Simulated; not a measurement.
AlAs, carrier doping

Consider AlAs in the wurtzite structure (space group P6_3mc, No. 186; a model cell, its experimental status unchecked).

```
AlAs
1.0
    4.00332     0.00000     0.00000
   -2.00166     3.46698     0.00000
    0.00000     0.00000     6.58051
Al As
2 2
Direct
  0.66667   0.33333   0.99985
  0.33333   0.66667   0.49985
  0.66667   0.33333   0.62535
  0.33333   0.66667   0.12535
```

Carriers are added at fixed cell with a uniform background; the Fermi–Dirac width is that of 300 K.

Calculations: PBEsol, without spin-orbit coupling, earlier PAW set.

Notes on the quantities. Fermi level from band edge: Fermi level relative to the doped band's edge (positive inside the band; to 0.05 eV).

```tsv
case	gap between the host's bands	Fermi level from band edge
undoped	1.64 eV	–
electrons 1.0×10^21 cm⁻³	1.62 eV	+0.15 eV
electrons 7.0×10^21 cm⁻³	1.55 eV	+0.60 eV
electrons 1.0×10^22 cm⁻³	1.51 eV	+0.80 eV
holes 1.0×10^21 cm⁻³	1.66 eV	+0.25 eV
holes 7.0×10^21 cm⁻³	1.83 eV	+0.75 eV
holes 1.0×10^22 cm⁻³	1.90 eV	+0.85 eV
```

Charged cell with a jellium background: band edges are those of the host's band count, energies are not comparable with the neutral cell, and many-body gap narrowing is missing. No phonon test of stability was made. This is not the structure that AlAs has at room temperature and ambient pressure.
